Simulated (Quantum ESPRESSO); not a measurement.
Output of a Quantum ESPRESSO run (abridged):

```
     Message from routine setup:
     using ibrav=0 with symmetry is DISCOURAGED, use correct ibrav instead
     G-vector sticks info
     --------------------
     sticks:   dense  smooth     PW     G-vecs:    dense   smooth      PW
     Sum        2125    1703    471               180697   129291   18885

     bravais-lattice index     =            0
     lattice parameter (alat)  =       9.2133  a.u.
     unit-cell volume          =    3782.1980 (a.u.)^3
     number of atoms/cell      =           40
     number of atomic types    =            4
     number of electrons       =       240.00
     number of Kohn-Sham states=          144
     kinetic-energy cutoff     =      40.0000  Ry
     charge density cutoff     =     200.0000  Ry
     scf convergence threshold =      1.0E-10
     mixing beta               =       0.7000
     number of iterations used =            8  plain     mixing
     Exchange-correlation= SLA  PW   PSX  PSC
                           (   1   4  10   8   0   0   0)

     crystal axes: (cart. coord. in units of alat)
               a(1) = (   1.000000   0.000000   0.000000 )
               a(2) = (   0.222497   1.573185   0.000000 )
               a(3) = (   0.335516   0.297391   3.074128 )

     reciprocal axes: (cart. coord. in units 2 pi/alat)
               b(1) = (  1.000000 -0.141431 -0.095460 )
               b(2) = (  0.000000  0.635653 -0.061493 )
               b(3) = (  0.000000  0.000000  0.325296 )

     ./o_pbesol_v1.2.uspp.F.UPF
     Pseudo is Ultrasoft + core correction, Zval =  6.0
     Using radial grid of  737 points,  5 beta functions with:
     Q(r) pseudized with  8 coefficients,  rinner =    0.900   0.900   0.900
                                                       0.900   0.900

     ./rb_pbesol_v1.uspp.F.UPF
     Pseudo is Ultrasoft + core correction, Zval =  9.0
     Using radial grid of  881 points,  6 beta functions with:
     Q(r) pseudized with  8 coefficients,  rinner =    1.900   1.900   1.900
                                                       1.900   1.900

     ./si_pbesol_v1.uspp.F.UPF
     Pseudo is Ultrasoft + core correction, Zval =  4.0
     Using radial grid of  899 points,  6 beta functions with:
     Q(r) pseudized with  8 coefficients,  rinner =    0.900   0.900   0.900
                                                       0.900   0.900

     ./p_pbesol_v1.5.uspp.F.UPF
     Pseudo is Ultrasoft + core correction, Zval =  5.0
     Using radial grid of  903 points,  6 beta functions with:
     Q(r) pseudized with  8 coefficients,  rinner =    1.300   1.300   1.300
                                                       1.300   1.300

     atomic species   valence    mass     pseudopotential
     O                 6.00    15.99900     O ( 1.00)
     Rb                9.00    85.46780     Rb( 1.00)
     Si                4.00    28.08500     Si( 1.00)
     P                 5.00    30.97380     P ( 1.00)

      2 Sym. Ops., with inversion, found

   Cartesian axes

     site n.     atom                  positions (alat units)
         1        O      tau(   1) = (   0.6801447   1.1290973   2.6655762  )
         2        O      tau(   2) = (   0.8778682   0.7414783   0.4085516  )
         3        Rb     tau(   3) = (   0.5581426   0.5525801   1.5733386  )
         4        Rb     tau(   4) = (   0.9998704   1.3179955   1.5007892  )
         5        Si     tau(   5) = (   0.7209060   0.3163648   2.3335704  )
         6        Si     tau(   6) = (   0.8371069   1.5542108   0.7405574  )
   [... 29 lines left out ...]
        36        P      tau(  36) = (   0.8259379   0.5693150   0.6486410  )
        37        O      tau(  37) = (   1.1197440   0.8382570   1.8561584  )
        38        O      tau(  38) = (   0.4382689   1.0323186   1.2179694  )
        39        P      tau(  39) = (   0.9967910   0.8423770   2.1312928  )
        40        P      tau(  40) = (   0.5612219   1.0281986   0.9428350  )

     number of k points=     4  Fermi-Dirac smearing, width (Ry)=  0.0073
                       cart. coord. in units 2pi/alat
        k(    1) = (   0.0000000   0.0000000   0.0000000), wk =   0.3333333
        k(    2) = (   0.0000000  -0.3178266   0.0307465), wk =   0.3333333
        k(    3) = (   0.3333333  -0.0471436  -0.0318200), wk =   0.6666667
        k(    4) = (   0.3333333  -0.3649702  -0.0010734), wk =   0.6666667

     Dense  grid:   180697 G-vectors     FFT dimensions: (  45,  72, 135)

     Smooth grid:   129291 G-vectors     FFT dimensions: (  40,  60, 120)

     Initial potential from superposition of free atoms

     starting charge     237.9744, renormalised to     240.0000

     negative rho (up, down):  2.748E-01 0.000E+00

     Self-consistent Calculation

     iteration #  1     ecut=    40.00 Ry     beta= 0.70
     Davidson diagonalization with overlap
     ethr =  1.00E-02,  avg # of iterations =  3.0

     negative rho (up, down):  2.723E-01 0.000E+00

     total energy              =   -1192.70142924 Ry
     estimated scf accuracy    <       8.22957969 Ry

     iteration #  2     ecut=    40.00 Ry     beta= 0.70
     Davidson diagonalization with overlap
     ethr =  3.43E-03,  avg # of iterations =  3.0

     negative rho (up, down):  2.736E-01 0.000E+00

     total energy              =   -1194.49260178 Ry
     estimated scf accuracy    <       9.87281783 Ry

     iteration #  3     ecut=    40.00 Ry     beta= 0.70
     Davidson diagonalization with overlap
     ethr =  3.43E-03,  avg # of iterations =  2.0

     negative rho (up, down):  2.740E-01 0.000E+00

     total energy              =   -1196.38599860 Ry
     estimated scf accuracy    <       0.45619224 Ry

   [... 10 blocks of this kind left out ...]

     iteration # 14     ecut=    40.00 Ry     beta= 0.70
     Davidson diagonalization with overlap
     ethr =  4.65E-12,  avg # of iterations =  2.0

     negative rho (up, down):  2.745E-01 0.000E+00

     total energy              =   -1196.49254085 Ry
     estimated scf accuracy    <          2.0E-09 Ry

     iteration # 15     ecut=    40.00 Ry     beta= 0.70
     Davidson diagonalization with overlap
     ethr =  8.40E-13,  avg # of iterations =  4.2

     negative rho (up, down):  2.745E-01 0.000E+00

     End of self-consistent calculation

          k = 0.0000 0.0000 0.0000 ( 16193 PWs)   bands (ev):

   -20.1732 -20.1315 -20.1206 -20.0967 -18.5589 -18.5542 -17.7523 -17.7507
   -17.1887 -17.1876 -16.3793 -16.3744 -15.8639 -15.8636 -15.4345 -15.4321
   -15.3019 -15.3004 -14.8513 -14.8508 -14.4854 -14.4832 -14.4094 -14.4087
   [... 15 lines left out ...]

          k = 0.0000-0.3178 0.0307 ( 16154 PWs)   bands (ev):

   -20.1718 -20.1327 -20.1095 -20.1077 -18.4272 -18.4244 -18.0799 -18.0783
   -16.9449 -16.9438 -16.3049 -16.3021 -15.7924 -15.7900 -15.6782 -15.6769
   -15.2817 -15.2802 -14.8509 -14.8501 -14.4470 -14.4415 -14.4084 -14.4073
   [... 15 lines left out ...]

   [... 2 blocks of this kind left out ...]

     the Fermi energy is     6.0746 ev

!    total energy              =   -1196.49254085 Ry
     estimated scf accuracy    <          5.8E-11 Ry
     smearing contrib. (-TS)   =      -0.00000000 Ry
     internal energy E=F+TS    =   -1196.49254085 Ry

     The total energy is F=E-TS. E is the sum of the following terms:
     one-electron contribution =    -661.40097326 Ry
     hartree contribution      =     453.93531265 Ry
     xc contribution           =    -299.76630314 Ry
     ewald contribution        =    -689.26057710 Ry

     convergence has been achieved in  15 iterations

     negative rho (up, down):  2.745E-01 0.000E+00

     Forces acting on atoms (cartesian axes, Ry/au):

     atom    1 type  1   force =    -0.00564905   -0.01516695    0.02560633
     atom    2 type  1   force =     0.00564905    0.01516695   -0.02560633
     atom    3 type  2   force =    -0.00219223    0.00075382   -0.00051606
     atom    4 type  2   force =     0.00219223   -0.00075382    0.00051606
     atom    5 type  3   force =    -0.00400520    0.00076527   -0.00085014
     atom    6 type  3   force =     0.00400520   -0.00076527    0.00085014
   [... 29 lines left out ...]
     atom   36 type  4   force =     0.00073199   -0.01571519    0.01402779
     atom   37 type  1   force =     0.00708119    0.00159733   -0.02277675
     atom   38 type  1   force =    -0.00708119   -0.00159733    0.02277675
     atom   39 type  4   force =     0.00699878    0.00020064    0.00289196
     atom   40 type  4   force =    -0.00699878   -0.00020064   -0.00289196

     Total force =     0.107386     Total SCF correction =     0.000013

     negative rho (up, down):  2.745E-01 0.000E+00
          total   stress  (Ry/bohr**3)                   (kbar)     P=       19.66
   0.00010615   0.00001013  -0.00001517           15.61        1.49       -2.23
   0.00001013   0.00012765   0.00000061            1.49       18.78        0.09
  -0.00001517   0.00000061   0.00016717           -2.23        0.09       24.59

   JOB DONE.
```

### Question
Write an input that gives this output.

### Answer
Other spellings and defaults could give the same log, and not every line can be read from it. The input that was run (DFT, PBEsol, plane waves, GBRV 1.5 ultrasoft (PBESOL) pseudopotentials):

```fortran
&CONTROL
 calculation = 'scf'
 prefix = 'rb2sip4o13'
 outdir = './work'
 pseudo_dir = './'
 tprnfor = .true.
 tstress = .true.
/
&SYSTEM
 ibrav = 0
 celldm(1) = 9.2132784624
 nat = 40
 ntyp = 4
 ecutwfc = 40
 ecutrho = 200
 occupations = 'smearing'
 smearing = 'fermi-dirac'
 degauss = 0.0073499
/
&ELECTRONS
 conv_thr = 1.0d-10
/
ATOMIC_SPECIES
O     15.9990  o_pbesol_v1.2.uspp.F.UPF
Rb    85.4678  rb_pbesol_v1.uspp.F.UPF
Si    28.0850  si_pbesol_v1.uspp.F.UPF
P     30.9738  p_pbesol_v1.5.uspp.F.UPF
CELL_PARAMETERS {alat}
   1.0000000000     0.0000000000     0.0000000000
   0.2224968859     1.5731848317     0.0000000000
   0.3355160347     0.2973907882     3.0741278202
ATOMIC_POSITIONS {crystal}
O     0.2660000000    0.5538000000    0.8671000000
O     0.7340000000    0.4462000000    0.1329000000
Rb    0.3298000000    0.2545000000    0.5118000000
Rb    0.6702000000    0.7455000000    0.4882000000
Si    0.4534000000    0.0576000000    0.7591000000
Si    0.5466000000    0.9424000000    0.2409000000
O     0.0427000000    0.7499000000    0.7417000000
O     0.9573000000    0.2501000000    0.2583000000
O     0.7052000000    0.9817000000    0.6714000000
O     0.2948000000    0.0183000000    0.3286000000
O     0.4463000000    0.8378000000    0.8071000000
O     0.5537000000    0.1622000000    0.1929000000
P     0.8932000000    0.2075000000    0.8514000000
P     0.1068000000    0.7925000000    0.1486000000
O     0.1150000000    0.8467000000    0.5752000000
O     0.8850000000    0.1533000000    0.4248000000
O     0.8030000000    0.2798000000    0.9375000000
O     0.1970000000    0.7202000000    0.0625000000
O     0.4599000000    0.2769000000    0.7100000000
O     0.5401000000    0.7231000000    0.2900000000
O     0.1879000000    0.0460000000    0.6897000000
O     0.8121000000    0.9540000000    0.3103000000
O     0.8710000000    0.3643000000    0.7712000000
O     0.1290000000    0.6357000000    0.2288000000
Rb    0.2730000000    0.3038000000    0.0299000000
Rb    0.7270000000    0.6962000000    0.9701000000
P     0.0153000000    0.9108000000    0.6627000000
P     0.9847000000    0.0892000000    0.3373000000
O     0.2025000000    0.1311000000    0.8459000000
O     0.7975000000    0.8689000000    0.1541000000
O     0.5137000000    0.5942000000    0.7093000000
O     0.4863000000    0.4058000000    0.2907000000
O     0.7191000000    0.0703000000    0.8274000000
O     0.2809000000    0.9297000000    0.1726000000
P     0.3165000000    0.6780000000    0.7890000000
P     0.6835000000    0.3220000000    0.2110000000
O     0.8240000000    0.4187000000    0.6038000000
O     0.1760000000    0.5813000000    0.3962000000
P     0.6742000000    0.4044000000    0.6933000000
P     0.3258000000    0.5956000000    0.3067000000
K_POINTS {automatic}
3 2 1  0 0 0
```

The starting cell comes from a database of published, mostly measured structures (it also holds non-ambient and calculated ones), without a prior relaxation at this level. Its lattice was rescaled by a random factor within 2.5 % of one.
